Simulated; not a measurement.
**A self-consistent single point of YMg₃ (P6_3/mmc, 8 atoms in the cell) with the unnamed code**

Level of theory: PBEsol, PAW files made with PBE (plane waves; the unnamed code).

Input as run:

Unnamed-code input:
```yaml
# YMg3
crystal:
  lattice:
    - [6.684930, 0.000000, 0.000000]
    - [-3.342465, 5.789319, 0.000000]
    - [0.000000, 0.000000, 5.167030]
  atoms:
    - { symbol: Y, position_ang: [3.342468, 1.929771, 1.291757] }
    - { symbol: Y, position_ang: [-0.000003, 3.859548, 3.875272] }
    - { symbol: Mg, position_ang: [-0.000000, 1.882860, 1.291757] }
    - { symbol: Mg, position_ang: [3.342465, 3.906459, 3.875272] }
    - { symbol: Mg, position_ang: [5.054325, 0.941430, 3.875272] }
    - { symbol: Mg, position_ang: [-1.711860, 4.847889, 1.291757] }
    - { symbol: Mg, position_ang: [1.711860, 4.847889, 1.291757] }
    - { symbol: Mg, position_ang: [1.630605, 0.941430, 3.875272] }
basis:
  ecutwfc: 30.9 Ry
kpoints:
  mp_grid: { grid: [4, 4, 5] }
hamiltonian:
  xc: pbesol
  pseudopotentials: { paw: { folder: ./paw }, kind: paw }
scf:
  occupations: { method: gaussian, width: 0.0147 Ry }
output:
  forces: true
  eigenvalues: true
  stress: true
```

Output, abridged:

```
WARN the atoms were moved onto the symmetric positions of the space group found under crystal.symmetry.tolerance 1.0e-5 (fractional …
WARN dft: RAYON_NUM_THREADS=1 ignored (pool sized by the plan → 1); use --threads N
Pseudopotentials: kind: paw
Pseudopotential: Y, paw, valence charge 11
Pseudopotential: Mg, paw, valence charge 10
Crystal: 8 atoms, lattice volume = 199.970 Å³
Basis set: ecut = 420.4159175005146 eV, 3917 PW (Γ), exchange–correlation on 90×90×72 points (8 copies of the dense FFT grid, shifted against one another)
Bands: 50, of which v1, the nominal top of the filled ones, is band 41 counted from 1 (40 counted from 0)
Symmetry: 24 space group operations
Space group: P63/mmc (ITA 194), of the structure as read, at distance tolerance 5.8e-5 Å
k-points: 12 of 80
PAW frozen core: Y, regenerated for the run's functional, and the local potential with it
PAW frozen core: Mg, regenerated for the run's functional, and the local potential with it
Initial density: superposition of atomic densities (chi_scale 0.1, normalization cell, long waves kept (reshape's long-wave potential 0.00 eV rms))
Initial wavefunctions: pseudopotential atomic-orbital guess
Eigensolver: davidson
Functional: x = pbesol(κ = 0.804, μ = 0.12345679012345678), c = pbesol(β = 0.046)
SCF iter   1: F=—  HF=-19063.706742 eV  |F-HF|=—  |Δ(HF+E_count)|=         —  Δρ=1.66e-2  dr2=1.69e0  ethr=3.10e-3  ⟨swp⟩=6.1  Hψ=2334  notcnv=0
all-band conjugate gradients solve this SCF's bands
preconditioner: auto → Kerker (q_TF=auto, 2.352 Å⁻¹)
SCF iter   2: F=—  HF=-19063.470820 eV  |F-HF|=—  |Δ(HF+E_count)|=   2.36e-1  Δρ=1.13e-2  dr2=7.96e-1  ethr=2.07e-3  ⟨swp⟩=1.1  Hψ=697  notcnv=0  defer=1
SCF iter   3: F=—  HF=-19063.245257 eV  |F-HF|=—  |Δ(HF+E_count)|=   2.26e-1  Δρ=2.12e-3  dr2=1.83e-2  ethr=9.70e-4  ⟨swp⟩=2.0  Hψ=755  notcnv=0  defer=2
SCF iter   4: F=—  HF=-19063.240856 eV  |F-HF|=—  |Δ(HF+E_count)|=   4.40e-3  Δρ=5.70e-4  dr2=4.53e-4  ethr=2.23e-5  ⟨swp⟩=2.9  Hψ=1040  notcnv=0  defer=7
SCF iter   5: F=—  HF=-19063.240833 eV  |F-HF|=—  |Δ(HF+E_count)|=   2.30e-5  Δρ=8.23e-5  dr2=1.52e-5  ethr=5.52e-7  ⟨swp⟩=3.0  Hψ=1137  notcnv=0  defer=7
SCF iter   6: F=—  HF=-19063.240752 eV  |F-HF|=—  |Δ(HF+E_count)|=   8.13e-5  Δρ=2.41e-5  dr2=1.26e-6  ethr=1.85e-8  ⟨swp⟩=3.0  Hψ=1114  notcnv=0  defer=19
SCF iter   7: F=-19063.240752 eV  HF=-19063.240752 eV  |F-HF|=5.84e-9  |Δ(HF+E_count)|=   6.86e-8  Δρ=4.37e-6  dr2=4.66e-8  ethr=1.22e-10  ⟨swp⟩=9.5  Hψ=2673  notcnv=0
SCF 1 converged in 7 iterations: F = -19063.240752 eV  dr2 = 4.66e-8
SCF converged after 7 iterations
Free energy (F): -19063.240752 eV
Harris-Foulkes:  -19063.240752 eV  (|F-HF|=5.84e-9)
Internal energy: -19063.101846 eV  (E = F + TS)
E sigma→0 (E₀):  -19063.171299 eV
Entropy (-TS):   -0.138906 eV (-17.363 meV/atom)
Fermi energy:    6.707513 eV
--- Per-component energies (eV) ---
  E_band       = -2349.200340
  E_kinetic    = 1046.065938
  E_local      = -11491.448819  (includes V_loc(G=0)·N_el)
  E_nonlocal   = 1232.405361
  E_hartree    = 3903.071196
  E_xc         = -507.848499
  E_vxc        = -608.574771  (∫ρ·V_xc dr)
  E_paw        = -7267.097594  (= ΣΔE_a)
  E_vpaw       = -333.782137  (= ΣTr[D̂ρ^β])
  E_aug_tail   = -0.000829  (compensation charges beyond the density's cutoff)
  E_ewald      = -5978.899321
  E_core_change = 0.650721  (= ΣΔE_core)
  E_smearing   = -0.138906  (= −TS)
  E_closure    = -0.000000  (closes the sum)
  Σ components = -19063.240752   (vs F -19063.240752, Δ=0.00e0)
--- Forces (eV/Å), atoms counted from 1 ---
  atom   1  Y     -0.00000000     0.00000000     0.00000000
  atom   2  Y      0.00000000    -0.00000000     0.00000000
  atom   3  Mg    -0.00000000     0.03288231     0.00000000
  atom   4  Mg     0.00000000    -0.03288231     0.00000000
  atom   5  Mg    -0.02847692     0.01644116     0.00000000
  atom   6  Mg     0.02847692    -0.01644116     0.00000000
  atom   7  Mg    -0.02847692    -0.01644116     0.00000000
  atom   8  Mg     0.02847692     0.01644116     0.00000000
  max |Σ_I F_I| component: 1.73e-17 eV/Å
--- Stress (GPa, compression-positive) ---
       -1.047558       0.000000      -0.000000
        0.000000      -1.047558      -0.000000
       -0.000000      -0.000000      -0.610287
  P = ⅓ Tr σ = -0.9018 GPa (-9.018 kbar)
  The stress holds the Pulay correction. Without it, at fixed plane waves, as pw.x and ABINIT print it: P = -0.9067 GPa
--- Band table (eV; the first three rows and the last of 12) ---
  k-point 0: bands = ["-68.4536", "-68.4523", "-68.4523", "-68.4517", "-68.4514", "-68.4514", "-35.9960", "-35.9942", "-35.4179", "-35.4132", "-35.4069", "-35.4059", "-35.4059", "-35.4032", "-35.4032", "-35.4002", "-35.4002", "-35.3898", "-35.3898", [...]
  k-point 1: bands = ["-68.4534", "-68.4522", "-68.4522", "-68.4519", "-68.4515", "-68.4515", "-35.9959", "-35.9944", "-35.4179", "-35.4143", "-35.4059", "-35.4059", "-35.4042", "-35.4042", "-35.4041", "-35.3993", "-35.3993", "-35.3917", "-35.3917", [...]
  k-point 2: bands = ["-68.4529", "-68.4523", "-68.4520", "-68.4520", "-68.4517", "-68.4517", "-35.9956", "-35.9950", "-35.4174", "-35.4161", "-35.4058", "-35.4058", "-35.4054", "-35.4054", "-35.3981", "-35.3976", "-35.3976", "-35.3950", "-35.3950", [...]
  k-point 11: bands = ["-68.4527", "-68.4522", "-68.4522", "-68.4521", "-68.4518", "-68.4517", "-35.9958", "-35.9956", "-35.4140", "-35.4130", "-35.4085", "-35.4081", "-35.4049", "-35.4047", "-35.3981", "-35.3980", "-35.3978", "-35.3952", [...]
```

The run converged in 7 iterations.

The starting cell comes from a database of computed structures (which also holds hypothetical and non-ambient phases and stackings), without a prior relaxation at this level. The unnamed code's pressure includes its estimate of the finite-basis (Pulay) stress.
